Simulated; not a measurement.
Effect of biaxial strain +0.55 %, plane normal [111], relaxed out of plane on Au

Take Au in the fcc (Cu type) structure (space group Fm-3m, No. 225; a = 4.158 Å; relaxed with 0.1 eV smearing) as the base. Axes: x, y, z lie along the cube axes.

Now apply this change: biaxial strain +0.55 %, plane normal [111], relaxed out of plane (Cartesian); in-plane vectors clamped, the third vector and the atoms free.

All numbers come from DFT with PBE, PAW potentials and a 420 eV plane-wave cutoff, scalar-relativistic without spin-orbit coupling, earlier PAW set. Γ-centred 27×27×27 mesh, Fermi–Dirac width 0.1 eV.

- Volume per atom: 18.02 Å³ (base 17.97 Å³)
- Shortest interatomic distance: 5.536 bohr (base 5.556 bohr)
- Energy relative to the base (free energy F): +0.3 meV/atom
- Pressure (mean of the normal stresses, compression positive): -0.4 GPa (base 0.0 GPa)
- Band gap: zero (base zero)
- Out-of-plane strain: -0.82 %
- Mean in-plane stress (compression positive): -0.5 GPa

Cost of the whole job for the changed cell (relaxation, final SCF and bands): about 60 core-seconds (a rough figure).

Stability against distortions was not tested.
